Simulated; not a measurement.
Reference: InP (P6_3mc), r2SCAN with spin-orbit coupling, rigid bands (plane waves, PAW); axes and stresses refer to this cell.

```yaml
crystal:
  lattice:
    - [4.14872, 0.00000, 0.00000]
    - [-2.07436, 3.59290, 0.00000]
    - [0.00000, 0.00000, 6.80998]
  atoms:
    - { symbol: In, position: [0.33333, 0.66667, 0.00024] }
    - { symbol: In, position: [0.66667, 0.33333, 0.50024] }
    - { symbol: P, position: [0.33333, 0.66667, 0.37476] }
    - { symbol: P, position: [0.66667, 0.33333, 0.87476] }
```

The Seebeck coefficient, p-type 1e19 cm⁻³ is 298 μV/K. The electron conductivity mass is 0.095 mₑ. The Seebeck coefficient, n-type 1e19 cm⁻³ is -62 μV/K.

```tsv
Change	Seebeck coefficient, p-type 1e19 cm⁻³	electron conductivity mass	Seebeck coefficient, n-type 1e19 cm⁻³
biaxial stress in the c plane of -1 GPa (compression positive)	308 μV/K	0.092 mₑ	-61 μV/K
hydrostatic pressure of 6 GPa (compression positive)	290 μV/K	[?]	-110 μV/K
uniaxial stress along c of -1 GPa (compression positive)	[?]	0.093 mₑ	-61 μV/K
uniaxial stress along c of -4 GPa (compression positive)	[?]	0.084 mₑ	-57 μV/K
uniaxial stress along c of 2 GPa (compression positive)	296 μV/K	0.105 mₑ	-118 μV/K
uniaxial stress along c of 4 GPa (compression positive)	221 μV/K	0.195 mₑ	-144 μV/K
```

Problem. What belongs in the gaps?

Solution. 
- hydrostatic pressure of 6 GPa (compression positive), electron conductivity mass: 0.122 mₑ
- uniaxial stress along c of -1 GPa (compression positive), Seebeck coefficient, p-type 1e19 cm⁻³: 295 μV/K
- uniaxial stress along c of -4 GPa (compression positive), Seebeck coefficient, p-type 1e19 cm⁻³: 291 μV/K

Masses are for dilute carriers at 300 K, harmonic means over directions unless an axis is named. Seebeck coefficients are for the stated density at 300 K, with one relaxation time for all states and whether or not that doping can be reached. Stresses and pressures are the targets of the relaxation.  The structure type is held under load, also where the real crystal would transform.

InP (P6_3mc) is not the form stable at room temperature and pressure; it is a metastable, high-pressure, high- or low-temperature or hypothetical form.
